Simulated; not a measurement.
**The (0001) surface of hcp Mg, one row in 2 of the top plane missing (bottom of the slab: a bare face, its two planes held)**

These are PBE (plane waves to 420 eV, PAW) values and carry that method's errors.

Model: 11-atom slab, 12.9 Å thick at the start, 13x7x1 mesh, Fermi-Dirac 0.1 eV, dipole correction, 4 atoms held, the rest relaxed (the row left on top slid 0.82 Å sideways, from its hollow sites to near the bridge sites); no symmetry held; no spin, no spin-orbit, no U. It is one candidate, not shown to be the stable structure of the face.

```json
{
  "work_function_of_the_top_face": "3.63 eV",
  "energy_released_by_relaxation": "0.033 eV",
  "cost": "very roughly 13 core-minutes"
}
```
